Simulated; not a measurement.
BaTe: response to strain

Consider BaTe in the rock salt structure (space group Fm-3m, No. 225; a = 6.9414 Å). Axes: x, y, z lie along the cube axes.

Strains are applied to the cell and any free atomic positions relax.

Computed with PBEsol (plane waves to 420 eV, PAW, scalar-relativistic without spin-orbit coupling).

Notes on the quantities. energy relative to the base: free energy F.

```json
[
 {"uniaxial strain ε_zz (%)": "0", "energy relative to the base (meV/atom)": "0.0"},
 {"uniaxial strain ε_zz (%)": "0.5", "energy relative to the base (meV/atom)": "0.2"},
 {"uniaxial strain ε_zz (%)": "1", "energy relative to the base (meV/atom)": "1.0"},
 {"uniaxial strain ε_zz (%)": "1.5", "energy relative to the base (meV/atom)": "2.1"},
 {"uniaxial strain ε_zz (%)": "2", "energy relative to the base (meV/atom)": "3.7"},
 {"uniaxial strain ε_zz (%)": "2.5", "energy relative to the base (meV/atom)": "?"},
 {"uniaxial strain ε_zz (%)": "3", "energy relative to the base (meV/atom)": "8.0"}
]
```

Question: Fit ΔE = Aε² + Bε³ (ε in %) to the rows shown and predict the withheld row.

Answer: Least squares on the printed values gives A = 0.995 and B = -0.035 meV/atom (largest residual 0.0 meV/atom); this predicts 5.7 meV/atom, and the run gives 5.7 meV/atom, in agreement.

No phonon test of stability was made.

The program is an electronic-structure code.
